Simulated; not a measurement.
Start from ZrS$_{2}$ in the CdI2 type structure (space group P-3m1, No. 164; a = 3.578 Å, c = 5.540 Å; layered, stacked along the Cartesian z axis).

Computed with PBEsol-D3(BJ)/PAW, without spin-orbit coupling.

For the base:

```
Property                               Value
---------------------  ---------------------
Pressure                            0.00 GPa
Smallest direct gap                  1.22 eV
Valence-band top at Γ  0.00, -0.35, -0.35 eV
```

One thing is altered: the cell is scaled by 0.9900 in all directions, atoms relaxed at fixed cell.

Task: How does this affect the pressure, smallest direct gap, valence-band top at Γ and mean gap deformation potential ΔEg/Δln V of the fundamental (indirect) gap?

Result: The pressure (mean of the normal stresses, compression positive) goes from zero to 1.67 GPa; the smallest direct gap drops by 0.13 eV (1.22 eV at Γ → 1.09 eV at L); the valence-band top at Γ (three highest levels, from the VBM) changes from 0.00, -0.35, -0.35 eV to 0.00, -0.38, -0.38 eV; the mean gap deformation potential ΔEg/Δln V of the fundamental gap, which is indirect from Γ to L and falls from 0.29 to 0.13 eV, comes out as +5.5 eV.

The scaled cell carries an imposed strain; the base is relaxed. Stability against distortions was not tested. The small gaps are those of a semilocal functional at its own relaxed cell, which underestimates the gap: real ZrS2 is a semiconductor with a clearly wider gap.
